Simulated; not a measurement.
# InP (zinc blende type) under epitaxial strain on (111)

In-plane vectors held, the normal and the atoms relaxed at PBE; strains carry about 0.1 % of mesh error. Materials are held in the type named, stable or not.

Methods: PBE (plane waves to 420 eV, PAW); r2SCAN (plane waves to 500 eV, PAW); PBE with spin-orbit coupling (plane waves to 420 eV, PAW); HSE06 (plane waves to 420 eV, PAW); HSE06 with spin-orbit coupling (plane waves to 420 eV, PAW). Geometries and values that name no level are of the first. Values not marked SOC have no spin–orbit coupling; PBE gaps are too small against experiment. HSE06 ran on meshes of its own (6×6×2); its edges and gaps are taken over the mesh and over extra points off it, mostly where PBE has its edges.

```csv
in-plane lattice of,strain a1 (%),strain a2 (%),strain along the normal (%),PBE gap (eV),HSE06 gap (eV),HSE06+SOC gap (eV)
GaP,-7.61,-7.61,+4.71,0.11,0.83,0.79
AlAs,-3.88,-3.88,+2.27,0.48,1.24,1.20
GaAs,-3.59,-3.59,+2.09,0.49,1.25,1.22
Ge,-3.31,-3.31,+1.92,0.50,1.26,1.22
InAs,+3.81,+3.81,…,0.12,0.66,–
GaSb,+4.28,+4.28,-2.21,0.12,0.61,0.60
AlSb,+4.45,+4.45,-2.29,0.12,–,–
```

Fill in the missing entries.


- InAs, strain along the normal (%): -1.99
